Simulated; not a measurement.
BAs under load (space group Imm2), r2SCAN with spin-orbit coupling, rigid bands. Condition of this run: biaxial stress in (110) of -6.4 GPa (compression positive) (the target of the relaxation). Band gap 1.16 eV, N_c = 2.31e19 cm⁻³ and N_v = 4.81e18 cm⁻³ at 300 K, conductivity masses along x (a = (-0.03, 2.40, 2.43) Å; b = (2.40, -0.03, 2.43) Å; c = (2.37, 2.37, 0.00) Å) of 0.363 mₑ (electrons) and 0.249 mₑ (holes). Take k_BT = 0.02585 eV.

Q: Find the intrinsic carrier density and the intrinsic Fermi level.

A: n_i = √(N_c N_v) exp(−E_g/2k_BT) = 1.05e19 × exp(−22.44) = 1.9e9 cm⁻³. The level lies (k_BT/2) ln(N_v/N_c) = -20 meV from mid-gap (positive towards the conduction band). Each 0.1 eV added to the gap lowers n_i by a factor of 6.9.

Q: A film of it is 3 nm thick, with its normal along the direction named. Estimate the confinement energies in an infinite well.

A: ħ²π²/(2m t²) = 0.376 eV·nm²/(m/mₑ × t²) gives 115 meV for electrons and 168 meV for holes, so the gap would widen to about 1.44 eV. Finite barriers and nonparabolic bands lower this, and with several valleys or bands the heaviest mass along the normal sets the lowest level, not this average.

Q: What thermal injection velocity √(2k_BT/πm) limits a ballistic channel along the direction named?

A: 8.93e6 cm/s for electrons and 1.08e7 cm/s for holes, a ratio of √(m_h/m_e) = 0.828, for dilute carriers.

Rigid bands with the computed gap; masses take one relaxation time for all states. Geometry: cell and atoms relaxed with PBEsol.
